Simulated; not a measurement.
Starting geometry of a relaxation of a model of amorphous Si₃₀N₄₄Ge₃, as a machine-learned potential (CHGNet) left it. It is a model cell: composition and starting density were chosen by hand, and all elements were melted together.

```
Ge3N44Si30
1.0
    9.59598     0.00000     0.00000
    0.00000     9.59598     0.00000
    0.00000     0.00000     9.59598
Si N Ge
30 44 3
Direct
  0.60665   0.41018   0.49287
  0.30765   0.71860   0.74366
  0.00079   0.70235   0.40891
  0.72334   0.35284   0.78149
  0.93960   0.05421   0.01370
  0.42137   0.67928   0.46361
  0.63065   0.10617   0.60333
  0.75924   0.07229   0.30636
  0.45180   0.68846   0.00888
  0.39892   0.45472   0.22946
  0.54549   0.86394   0.22079
  0.18020   0.49345   0.57303
  0.87112   0.79045   0.67871
  0.07379   0.89068   0.77981
  0.83051   0.32116   0.29738
  0.36463   0.03660   0.78883
  0.60161   0.64729   0.71432
  0.69730   0.80697   0.46450
  0.97008   0.38474   0.01689
  0.11830   0.25710   0.78189
  0.14698   0.63740   0.11099
  0.22681   0.18911   0.55153
  0.00893   0.54731   0.82574
  0.62723   0.57869   0.27130
  0.02946   0.89891   0.24907
  0.46609   0.15907   0.34659
  0.90205   0.12645   0.58697
  0.10467   0.43047   0.30813
  0.23152   0.92905   0.03449
  0.68001   0.19032   0.02414
  0.01887   0.71738   0.21853
  0.72897   0.45541   0.36185
  0.18198   0.29261   0.38535
  0.76607   0.05052   0.94990
  0.55426   0.23652   0.49048
  0.45529   0.65825   0.82720
  0.93818   0.95868   0.67995
  0.89609   0.99831   0.18987
  0.86532   0.18539   0.41109
  0.57229   0.03442   0.26136
  0.06968   0.53380   0.99041
  0.33231   0.07914   0.44825
  0.53768   0.01331   0.73572
  0.26607   0.35765   0.49083
  0.06623   0.94094   0.95100
  0.72465   0.76216   0.78490
  0.28628   0.18869   0.73234
  0.64090   0.47369   0.66336
  0.60628   0.30056   0.91238
  0.35377   0.04409   0.96814
  0.23306   0.51668   0.21582
  0.51309   0.55766   0.12498
  0.71197   0.98517   0.48374
  0.01536   0.71491   0.75939
  0.08538   0.86537   0.42592
  0.55917   0.73513   0.56165
  0.27471   0.74443   0.02890
  0.73671   0.22450   0.18354
  0.42598   0.27841   0.21345
  0.05819   0.53761   0.44808
  0.48273   0.52146   0.38942
  0.29382   0.63635   0.58544
  0.76434   0.20469   0.68015
  0.25579   0.88952   0.73971
  0.18547   0.97615   0.19801
  0.85976   0.44299   0.87005
  0.05991   0.19330   0.62401
  0.55632   0.83164   0.04034
  0.84999   0.72558   0.51214
  0.39801   0.79736   0.32658
  0.02791   0.22019   0.94821
  0.67112   0.75193   0.29305
  0.12358   0.44074   0.73449
  0.96750   0.38491   0.20065
  0.40241   0.24490   0.00720
  0.26173   0.92513   0.36776
  0.64526   0.91551   0.87945
```

All values below come from PBE, scalar-relativistic without spin-orbit coupling (plane waves to 420 eV, PAW). Sampling: the zone centre alone; Fermi-Dirac width 0.02 eV; no spin polarisation. The cell may change its shape at fixed volume.

Cut-offs for bonds: Si-Si 2.60 Å, Si-N 2.16 Å, Si-Ge 2.70 Å, N-N 1.70 Å, N-Ge 2.29 Å, Ge-Ge 2.81 Å. Two cations that share two anions don't count as bonded, nor two that share one unless they lie closer than Si-Si 2.38 Å, Si-Ge 2.47 Å, Ge-Ge 2.57 Å.

Question: What does the relaxation do?

Answer: The energy falls by 50 meV/atom in 23 steps, and the largest force component goes from 1.99 to 0.017 eV/Å. The run converged. Stress components of up to 1.3 GPa stay. Mean coordination at one set of cut-offs (metal atoms count anions alone where O, N, F or Cl are present): Si 4.00 to 4.07, N 3.02 to 3.07, Ge 3.67 to 3.67. A later run seeded with moments lost them.

Question: Which 6 atoms move most, and how (Å, apart from the cell's own change and a common shift)?

Answer: 
```tsv
atom	dx	dy	dz
Si30	-0.17	-0.39	0.48
Si8	0.58	0.05	0.17
N40	-0.25	0.13	-0.46
N49	0.02	-0.29	0.35
Si10	-0.23	-0.03	0.35
N57	-0.10	-0.08	-0.38
```
